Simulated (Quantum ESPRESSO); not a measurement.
## Convergence test for SiC (P6_3mc, 12 atoms in the cell)

```xyz
12
Lattice="3.1068 0.0000 0.0000 -1.5534 2.6905 0.0000 0.0000 0.0000 15.2460" Properties=species:S:1:pos:R:3 pbc="T T T"
Si     0.0000     1.7937    12.6998
Si     1.5534     0.8968     5.0768
Si     1.5534     0.8968    10.1615
Si     0.0000     1.7937     2.5385
Si     0.0000     0.0000     7.6189
Si     0.0000     0.0000    15.2419
C      0.0000     0.0000    13.3307
C      0.0000     0.0000     5.7077
C      0.0000     1.7937    10.7942
C      1.5534     0.8968     3.1712
C      1.5534     0.8968     8.2560
C      0.0000     1.7937     0.6330
```

Method: PBE, GBRV 1.5 ultrasoft (PBE) pseudopotentials (plane waves; Quantum ESPRESSO).

The starting cell comes from a database of computed structures (which also holds hypothetical and non-ambient phases and stackings), without a prior relaxation at this level. Its lattice was rescaled by a random factor within 2.5 % of one.

Held fixed: occupations = fixed; potentials = {Si: si_pbe_v1.uspp.F.UPF, C: c_pbe_v1.2.uspp.F.UPF}; K_POINTS = automatic 8 8 2 0 0 0; nbnd = 30; conv_thr = 1e-11 Ry. Moved along with it: ecutrho, kept at 5 × ecutwfc (low for ultrasoft potentials), so ΔF shows the convergence of both cutoffs together.

ΔF is the free energy per atom less that of the last row (80 Ry).

| ecutwfc | ΔF (meV/atom) | pressure (GPa) | largest force (eV/Å) | gap on the mesh (eV) | plane waves | iterations |
|---|---|---|---|---|---|---|
| 16 Ry | 346.0 | -19.87 | 0.011 | 2.042 | 944 | 12 |
| 20 Ry | 77.4 | -8.32 | 0.003 | 1.996 | 1320 | 13 |
| 24 Ry | ___ | -3.73 | 0.002 | 2.040 | 1734 | 13 |
| 28 Ry | 7.4 | -2.56 | 0.002 | 2.041 | 2189 | 14 |
| 32 Ry | 6.7 | -2.49 | 0.002 | 2.041 | 2652 | 13 |
| 36 Ry | 5.5 | -2.61 | 0.002 | 2.041 | 3199 | 14 |
| 40 Ry | 4.0 | -2.66 | 0.001 | 2.041 | 3702 | 14 |
| 46 Ry | ___ | -2.60 | 0.002 | 2.042 | 4565 | 14 |
| 52 Ry | 1.85 | -2.54 | 0.002 | 2.042 | 5482 | 14 |
| 60 Ry | 1.62 | -2.55 | 0.002 | 2.042 | 6833 | 14 |
| 70 Ry | 0.85 | -2.60 | 0.002 | 2.042 | 8528 | 14 |
| 80 Ry | 0.00 | -2.58 | 0.002 | 2.042 | 10462 | 14 |

Some entries are withheld; supply them.


- 24 Ry, ΔF (meV/atom): 16.0
- 46 Ry, ΔF (meV/atom): 2.3
